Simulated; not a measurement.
**Bader charge of Ta (e) in related cells**

Cell A: Ta (bcc, Im-3m), 1 atom in the cell, k-point mesh 26×26×26 on the run's own vectors. Conventional cell: a = 3.321 Å, b = 3.321 Å, c = 3.321 Å, α = 90.00°, β = 90.00°, γ = 90.00°.

Cell B: TaC (rock salt, Fm-3m), 2 atoms in the cell, k-point mesh 14×14×14 on the run's own vectors. Conventional cell: a = 4.476 Å, b = 4.476 Å, c = 4.476 Å, α = 90.00°, β = 90.00°, γ = 90.00°.

Plane-wave PAW calculations with the program, its PAW set soft_1, cutoff 420 eV. The structures are at rest with PBE. Neutral cells; Fermi-Dirac smearing of at most 0.10 eV in the solids, energies taken to zero width. The runs are scalar-relativistic, without spin-orbit coupling. A dispersion term ran beside these levels; it doesn't touch the electrons. Electrons of density maxima off the nuclei are shared among the atoms. Mean over the atoms, with the range where they differ; positive means electrons lost.

```json
[
 {"system": "A", "PBE": "0.00"},
 {"system": "B", "PBE": "1.91"}
]
```

With PBE the value of B exceeds that of A by 1.91 e.
